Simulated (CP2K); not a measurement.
## Worked example: self-consistent single point of a (100) slab of PbTiO3 (cut from a parent of space group no. 221; 10 atoms in the cell) in CP2K

Method of the run: CP2K 2026.2 with PBEsol, GPW, DZVP-MOLOPT-PBE-GTH basis, GTH-PBE potentials (POTENTIAL_UZH).

This input was run:

```
&GLOBAL
  PROJECT run
  RUN_TYPE ENERGY_FORCE
  PRINT_LEVEL MEDIUM
&END GLOBAL
&FORCE_EVAL
  METHOD Quickstep
  STRESS_TENSOR ANALYTICAL
  &DFT
    BASIS_SET_FILE_NAME BASIS_MOLOPT_UZH
    POTENTIAL_FILE_NAME POTENTIAL_UZH
    &QS
      METHOD GPW
      EPS_DEFAULT 1E-10
    &END QS
    &MGRID
      CUTOFF 600
      REL_CUTOFF 50
      NGRIDS 5
    &END MGRID
    &SCF
      SCF_GUESS ATOMIC
      EPS_SCF 1E-6
      MAX_SCF 100
      ADDED_MOS 12
      &DIAGONALIZATION
        ALGORITHM STANDARD
      &END DIAGONALIZATION
      &MIXING
        METHOD BROYDEN_MIXING
        ALPHA 0.3
        NBUFFER 12
        BETA 1.5
      &END MIXING
      &SMEAR ON
        METHOD GAUSSIAN
        SIGMA [eV] 0.1
      &END SMEAR
    &END SCF
    &KPOINTS
      SCHEME MONKHORST-PACK 7 7 1
    &END KPOINTS
    &XC
      &XC_FUNCTIONAL
        &PBE
          PARAMETRIZATION PBESOL
        &END PBE
      &END XC_FUNCTIONAL
    &END XC
    &PRINT
      &MO
        EIGENVALUES T
        OCCUPATION_NUMBERS T
        NDIGITS 8
        FILENAME mo
        &EACH
          QS_SCF 0
        &END EACH
        ADD_LAST NUMERIC
      &END MO
      &MULLIKEN ON
      &END MULLIKEN
    &END PRINT
  &END DFT
  &SUBSYS
    &CELL
      A 3.88305700 0.00000000 0.00000000
      B 0.00000000 3.88305700 0.00000000
      C 0.00000000 0.00000000 15.95500000
      PERIODIC XYZ
    &END CELL
    &COORD
      SCALED
      Ti       0.50000000     0.50000000     0.31338100
      Ti       0.50000000     0.50000000     0.56220600
      Pb       0.00000000     0.00000000     0.43779400
      Pb       0.00000000     0.00000000     0.68661900
      O        0.00000000     0.50000000     0.31338100
      O        0.50000000     0.50000000     0.43779400
      O        0.50000000     0.00000000     0.31338100
      O        0.00000000     0.50000000     0.56220600
      O        0.50000000     0.50000000     0.68661900
      O        0.50000000     0.00000000     0.56220600
    &END COORD
    &KIND Ti
      BASIS_SET DZVP-MOLOPT-PBE-GTH-q12
      POTENTIAL GTH-PBE-q12
    &END KIND
    &KIND Pb
      BASIS_SET DZVP-MOLOPT-PBE-GTH-q4
      POTENTIAL GTH-PBE-q4
    &END KIND
    &KIND O
      BASIS_SET DZVP-MOLOPT-PBE-GTH-q6
      POTENTIAL GTH-PBE-q6
    &END KIND
  &END SUBSYS
  &PRINT
    &FORCES ON
    &END FORCES
    &STRESS_TENSOR ON
    &END STRESS_TENSOR
  &END PRINT
&END FORCE_EVAL
```

Log, with long lists cut:

```
 GLOBAL| Method name                                                        CP2K
 GLOBAL| Project name                                                        run
 GLOBAL| Run type                                                   ENERGY_FORCE

 CELL| Volume [angstrom^3]:                                           240.571591
 CELL| Vector a [angstrom]:       3.883     0.000     0.000   |a| =     3.883057
 CELL| Vector b [angstrom]:       0.000     3.883     0.000   |b| =     3.883057
 CELL| Vector c [angstrom]:       0.000     0.000    15.955   |c| =    15.955000
 CELL| Angle (b,c), alpha [degree]:                                    90.000000
 CELL| Angle (a,c), beta  [degree]:                                    90.000000
 CELL| Angle (a,b), gamma [degree]:                                    90.000000
 CELL| Numerically orthorhombic:                                             YES
 CELL| Periodicity                                                           XYZ

 DFT| Spin restricted Kohn-Sham (RKS) calculation                            RKS
 DFT| Multiplicity                                                             1
 DFT| Number of spin states                                                    1
 DFT| Charge                                                                   0
 DFT| XC density smoothing                                                  NONE
 DFT| XC derivatives                                                          PW

 QS| Method:                                                                 GPW
 QS| Density plane wave grid type                        NON-SPHERICAL FULLSPACE
 QS| Number of grid levels:                                                    5
 QS| Density cutoff [a.u.]:                                                300.0
 QS| Multi grid cutoff [a.u.]: 1) grid level                               300.0
   [... lines left out ...]
 BRILLOUIN| Wavefunction type                                            COMPLEX
 BRILLOUIN| List of Kpoints [2 Pi/Bohr]                                       25
 BRILLOUIN| Number           Weight            X              Y              Z
 BRILLOUIN|     1           0.04082       -0.42857       -0.42857        0.00000
 BRILLOUIN|     2           0.04082       -0.42857       -0.28571        0.00000
 BRILLOUIN|     3           0.04082       -0.42857       -0.14286        0.00000
   [... 22 lines left out ...]
 *******************************************************************************

 Extrapolation method: initial_guess

 Re-scaling the density matrix to get the right number of electrons
                  # Electrons              Trace(P)               Scaling factor
                           68                68.000                        1.000

 Number of electrons:                                                         68
 Number of occupied orbitals:                                                 34
 Number of molecular orbitals:                                                46

 Number of orbital functions:                                                156
 Number of independent orbital functions:                                    156
 SCF WAVEFUNCTION OPTIMIZATION

  Step     Update method      Time    Convergence         Total energy    Change
     1 NoMix/Diag. 0.30E+00      -     1.03901143      -219.6017137067 -2.20E+02
     2 Broy./Diag. 0.30E+00      -     0.11630585      -212.5702444355  7.03E+00
     3 Broy./Diag. 0.30E+00      -     0.14618693      -217.2752061535 -4.70E+00
     4 Broy./Diag. 0.30E+00      -     0.07103303      -219.0212453208 -1.75E+00
     5 Broy./Diag. 0.30E+00      -     0.08975884      -218.4866248480  5.35E-01
     6 Broy./Diag. 0.30E+00      -     0.02506087      -219.3584621335 -8.72E-01
     7 Broy./Diag. 0.30E+00      -     0.02003910      -219.2347865346  1.24E-01
   [... 22 lines left out ...]
    30 Broy./Diag. 0.30E+00      -     0.00000251      -219.2541051618  2.52E-05
    31 Broy./Diag. 0.30E+00      -     0.00000161      -219.2540965253  8.64E-06
    32 Broy./Diag. 0.30E+00      -     0.00000109      -219.2541032112 -6.69E-06
    33 Broy./Diag. 0.30E+00      -     0.00000143      -219.2541001214  3.09E-06
    34 Broy./Diag. 0.30E+00      -     0.00000097      -219.2540996311  4.90E-07
  *** SCF run converged in    34 steps ***

  Electronic density on regular grids:        -67.9999999993        0.0000000007
  Core density on regular grids:               67.9999999940       -0.0000000060
  Total charge density on r-space grids:       -0.0000000052
  Total charge density g-space grids:          -0.0000000052

  Overlap energy of the core charge distribution:               0.00000000000145
  Self energy of the core charge distribution:               -476.75892685477652
  Core Hamiltonian energy:                                    126.75187029421632
  Hartree energy:                                             167.84332358163340
  Exchange-correlation energy:                                -37.09036665216021
  Smearing free energy correction:                             -0.00000000000000
  Fermi energy:                                                 0.06712248665253

  Total energy:                                              -219.25409963108555
  Total energy (extrapolated to sigma->0):                   -219.25409963108555

                     Mulliken Population Analysis

 #  Atom  Element  Kind  Atomic population                           Net charge
       1     Ti       1         11.152694                              0.847306
       2     Ti       1         11.568514                              0.431486
       3     Pb       2          2.490358                              1.509642
       4     Pb       2          2.737533                              1.262467
       5     O        3          6.620579                             -0.620579
       6     O        3          6.697175                             -0.697175
       7     O        3          6.620579                             -0.620579
       8     O        3          6.641566                             -0.641566
       9     O        3          6.829436                             -0.829436
      10     O        3          6.641566                             -0.641566
 # Total charge                             68.000000                  0.000000

 ENERGY| Total FORCE_EVAL ( QS ) energy [hartree]           -219.254103926297660

   [... lines left out ...]
 FORCES|      1 -1.80079618E-10 -1.80478534E-10  4.50359096E-02   4.50359096E-02
 FORCES|      2 -1.91932073E-10 -1.92238939E-10  2.97303957E-02   2.97303957E-02
 FORCES|      3 -5.75588619E-13 -7.93334854E-13 -1.64308366E-02   1.64308366E-02
 FORCES|      4  5.77126524E-13  3.20782080E-13 -8.26952897E-03   8.26952897E-03
 FORCES|      5  7.40463574E-10 -1.21436393E-10 -1.14607589E-02   1.14607589E-02
 FORCES|      6 -1.62878102E-10 -1.62812748E-10 -2.38857666E-02   2.38857666E-02
 FORCES|      7 -1.20957898E-10  7.39597494E-10 -1.14607589E-02   1.14607589E-02
 FORCES|      8  8.25855967E-10 -1.54502534E-10  3.42042513E-03   3.42042513E-03
 FORCES|      9 -1.19486040E-10 -1.19155703E-10 -1.04509944E-02   1.04509944E-02
 FORCES|     10 -1.53454135E-10  8.24847792E-10  3.42042513E-03   3.42042513E-03
 FORCES| Sum     6.37533214E-10  6.33347882E-10 -3.51488912E-04
 FORCES| Total atomic force                                       3.51488912E-04

 STRESS| Analytical stress tensor [bar]
 STRESS|                        x                   y                   z
 STRESS|      x       -1.12090997062E+04   4.63604058952E-05   4.67807430305E-06
 STRESS|      y        4.63604058952E-05  -1.12090997063E+04   4.54240547439E-06
 STRESS|      z        4.67807430305E-06   4.54240547439E-06  -1.97913529892E+04
 STRESS| 1/3 Trace                                            -1.40698508006E+04
```

The run converged in 34 iterations.

The starting cell has typed, rounded lattice constants, without a prior relaxation at this level. The slab is cut from that crystal, and its faces are unrelaxed. Its lattice was rescaled in the plane by a random factor within 2.5 % of one. Spin polarisation is off, though cut faces can carry moments; a gap of a slab can lie between surface states. The two faces of this cut differ, and no dipole correction was used. Values carry the incompleteness of an atom-centred basis. The potentials were made for another functional than the one used. Forces in this geometry exceed 1 eV/Å.

Cost on one core of a shared machine: roughly 2 min.
